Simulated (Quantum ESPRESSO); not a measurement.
Quantum ESPRESSO run on BeO (P6_3mc, 8 atoms in the cell): self-consistent single point.

Computed with LDA (PZ), GBRV 1.5 ultrasoft (LDA) pseudopotentials (plane waves; Quantum ESPRESSO).

```
CELL_PARAMETERS angstrom
      2.68227     0.00000     0.00000
     -1.34113     2.32291     0.00000
      0.00000     0.00000     8.78105
ATOMIC_POSITIONS crystal
  Be 0.00000 0.00000 0.00000
  Be 0.00000 0.00000 0.50000
  Be 0.66667 0.33333 0.75018
  Be 0.33333 0.66667 0.25018
  O  0.00000 0.00000 0.81216
  O  0.00000 0.00000 0.31216
  O  0.66667 0.33333 0.56329
  O  0.33333 0.66667 0.06329
```

Reference input (self-consistent single point, DFT, LDA (PZ), plane waves, GBRV 1.5 ultrasoft (LDA) pseudopotentials): ecutwfc = 40 Ry; ecutrho = 200 Ry; occupations = smearing; smearing = cold; degauss = 0.0147 Ry; potentials = {Be: be_lda_v1.4.uspp.F.UPF, O: o_lda_v1.2.uspp.F.UPF}; K_POINTS = automatic 11 11 3 0 0 0; conv_thr = 1e-10 Ry; mixing_beta = 0.3. This run's input differs from it in these lines:

```diff
@@ -14,4 +14,4 @@
    ntyp = 2
-   ecutwfc = 40
-   ecutrho = 200
+   ecutwfc = 28
+   ecutrho = 140
    occupations = 'smearing'
```

Log, with long lists cut:

```
     Self-consistent Calculation

     iteration #  1     ecut=    28.00 Ry     beta= 0.30

     total energy              =    -242.01171008 Ry
     estimated scf accuracy    <       1.02477578 Ry

     iteration #  2     ecut=    28.00 Ry     beta= 0.30

     total energy              =    -242.09856324 Ry
     estimated scf accuracy    <       0.10669325 Ry

     iteration #  3     ecut=    28.00 Ry     beta= 0.30

     total energy              =    -242.10370198 Ry
     estimated scf accuracy    <       0.02437832 Ry

   [... 7 blocks of this kind left out ...]

     iteration # 11     ecut=    28.00 Ry     beta= 0.30

     total energy              =    -242.10454703 Ry
     estimated scf accuracy    <          3.8E-09 Ry

     iteration # 12     ecut=    28.00 Ry     beta= 0.30
     End of self-consistent calculation

     the Fermi energy is     9.9633 ev

!    total energy              =    -242.10454704 Ry
     estimated scf accuracy    <          4.8E-11 Ry
     smearing contrib. (-TS)   =       0.00000000 Ry
     internal energy E=F+TS    =    -242.10454704 Ry

     convergence has been achieved in  12 iterations

     Forces acting on atoms (cartesian axes, Ry/au):

     atom    1 type  1   force =     0.00000000   -0.00000000    0.00565282
     atom    2 type  1   force =     0.00000000   -0.00000000    0.00565282
     atom    3 type  1   force =     0.00000000    0.00000000   -0.00188544
     atom    4 type  1   force =     0.00000000    0.00000000   -0.00188544
     atom    5 type  2   force =     0.00000000    0.00000000    0.00503411
   [... lines left out ...]

     Total force =     0.016632     Total SCF correction =     0.000003

          total   stress  (Ry/bohr**3)                   (kbar)     P=     -396.85
  -0.00266135   0.00000000   0.00000000         -391.50        0.00        0.00
   0.00000000  -0.00266135   0.00000000            0.00     -391.50        0.00
   0.00000000   0.00000000  -0.00277058            0.00        0.00     -407.57

   JOB DONE.
```

The run converged in 12 iterations. Against the reference run the free energy goes up by 227 meV/atom, the pressure goes from -5.76 to -39.69 GPa, the largest force moves little (0.224 to 0.226 eV/Å) and the gap on the mesh moves little (7.627 to 7.622 eV).

The starting cell was generated: these elements placed on a structure prototype, without a prior relaxation; it need not be a known phase or ordering of this composition. Its lattice was rescaled by a random factor within 2.5 % of one. At the lowered cutoff the pressure carries the error of an incomplete plane-wave basis.
